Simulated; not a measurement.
## A computed series for Ti: response to strain

The reference is Ti in the hcp (Mg type) structure (space group P6_3/mmc, No. 194; relaxed with 0.1 eV smearing).

Space group P6₃/mmc (No. 194); a = 2.9364 Å, b = 2.9364 Å, c = 4.6402 Å, α = 90.00°, β = 90.00°, γ = 120.00°

```json
[
 {"atom": "Ti", "site": "2c", "symmetry": "-6m2", "x": "0.3333", "y": "0.6667", "z": "0.2500"}
]
```

Strains are applied to the cell and any free atomic positions relax.

Calculations: r2SCAN/PAW, no SOC.

Candidates:
(a) isotropic strain +0.50 %
(b) isotropic strain +2.50 %
(c) isotropic strain +2.00 %
(d) isotropic strain +1.00 %

Notes on the quantities. energy relative to the base: free energy F.

Question: Order them by energy relative to the base, highest first.

Answer: (b) isotropic strain +2.50 % (+33 meV/atom), (c) isotropic strain +2.00 % (+22 meV/atom), (d) isotropic strain +1.00 % (+5.5 meV/atom), (a) isotropic strain +0.50 % (+1.4 meV/atom)

No phonon test of stability was made. The final runs are not spin-polarised.
